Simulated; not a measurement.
Results of PBEsol (PAW) for β-phase O2.

Numerical settings: plane-wave cutoff 520 eV, 22×22×22 k mesh, Fermi–Dirac smearing of automatically chosen width (0.059 eV), scalar-relativistic PAW data made under PBE.

Cell (relaxed at this level):

```cif
data_O6
_chemical_formula_sum 'O6'
_space_group_name_H-M_alt 'R-3m :H'
_space_group_IT_number 166
_space_group_name_Hall '-R 3 2"'
_cell_length_a 2.44972
_cell_length_b 2.44972
_cell_length_c 13.87431
_cell_angle_alpha 90.000
_cell_angle_beta 90.000
_cell_angle_gamma 120.000
loop_
_atom_site_label
_atom_site_type_symbol
_atom_site_symmetry_multiplicity
_atom_site_Wyckoff_symbol
_atom_site_fract_x
_atom_site_fract_y
_atom_site_fract_z
_atom_site_occupancy
O1 O 6 c 0.00000 0.00000 0.04341 1
```
(The calculation used a cell of 2 atoms; values per cell refer to that cell.)

Task: Estimate the Voigt–Reuss–Hill bulk modulus and polycrystal shear modulus (Hill average) that the calculation returns.

Result: 
- Voigt–Reuss–Hill bulk modulus = 17.5 GPa
- polycrystal shear modulus (Hill average) = 5.8 GPa

Note: the solid has open-shell d or p electrons, and the run has no spin polarisation; the volume lies 32 % below that of the published cell.

Elastic constants are with the ions relaxed.

Computed values are for the static lattice.

It cost about 50 core-minutes (a rough figure) of CPU time.
